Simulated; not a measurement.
**Dissolving oxides in polar orthorhombic HfO2**

Cells of 16 cation and 32 anion sites of polar orthorhombic HfO2, started on the undoped lattice; atoms and cell relaxed at PBE, the atoms first with the CHGNet potential, static lattice at 0 K. Guests replace Hf. These are ordered model cells; other placings weren't searched. A relaxation keeps the symmetry of its start, so cells that end above P1 had no distortion open that lowers it, and may be saddles; none was kicked. Hf that leaves is counted as monoclinic HfO2.

Plane-wave PAW runs of the program, PBE at 420 eV, without spin–orbit coupling or a Hubbard term. No spin polarisation.

| cell | atoms gained or lost | volume at the end (Å³) | total energy (eV) | energy per guest cation (eV) |
|---|---|---|---|---|
| unchanged | – | 547.6 | -269785.594 | – |
| with one Ce | +1 Ce, −1 Hf | 555.8 | -260639.227 | ? |
| with one Sn | −1 Hf, +1 Sn | 550.1 | -260082.522 | +0.38 |
| with one Ti | −1 Hf, +1 Ti | 546.2 | -256562.224 | +0.34 |

References, each relaxed at the same level, as energy of the whole oxide per cation: Ce from ceria, -7715.826 eV; Hf from monoclinic HfO2, -16861.680 eV; Sn from rutile SnO2, -7158.985 eV; Ti from rutile TiO2, -3638.653 eV.

Work out the missing value, for «with one Ce», and say where it stands among the rows.

[-260639.227 − (-269785.594) − 1 × (-7715.826) + 1 × (-16861.680)] / 1 = +0.51 eV, number 3 of 3 from the lowest. A positive value means that the change costs energy against the references at 0 K, at PBE.
